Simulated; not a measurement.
Take Ni3Ge in the Cu3Au type structure (space group Pm-3m, No. 221; a = 3.578 Å; non-magnetic; a cell from a computed database, its experimental status unchecked) as the base.

The values are results of an electronic-structure code, PBE, PAW, cutoff 420 eV, no spin-orbit coupling, earlier PAW set, not measurements.

Before the change:

| Item | Result |
|---|---|
| Lattice parameter a | 3.578 Å |

Perturbation: cell and atoms relaxed at a pressure of 2.1 GPa.

Question: What does the calculation give for the lattice parameter a after the change?

Answer: The lattice parameter a decreases by 0.0128 Å (3.578 Å → 3.566 Å).

Load acts through the strain it causes; cell and atoms are relaxed under it. No phonon test of stability was made. Seeded moments were not kept for the base. The final runs are not spin-polarised.
